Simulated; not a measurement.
SiC, element substitutions

Consider SiC in the wurtzite structure (space group P6_3mc, No. 186; a = 3.092 Å, c = 5.074 Å).

Each row replaces one element on all its sites; cell and atoms are relaxed.

Level of theory: PBE (PAW; 420 eV plane waves; no spin-orbit coupling), earlier PAW set.

Candidates:
(a) C → Te
(b) Si → Mn
(c) Si → Pb

For the base:

The shortest interatomic distance is 1.893 Å.

### Question
Order them by shortest interatomic distance, lowest first.

### Answer
(b) Si → Mn (1.925 Å), (c) Si → Pb (2.311 Å), (a) C → Te (2.706 Å)

Other magnetic orders, which the real material may have, were not ruled out. Stability against distortions was not tested. As relaxed here, SiTe, MnC and PbC are hypothetical phases, not in the database extracts checked. Spin-polarised in the final run: MnC; the other runs are not. SiTe and MnC (to P6_3/mmc) changed shape or symmetry markedly on relaxing and may have left the parent's structure type.
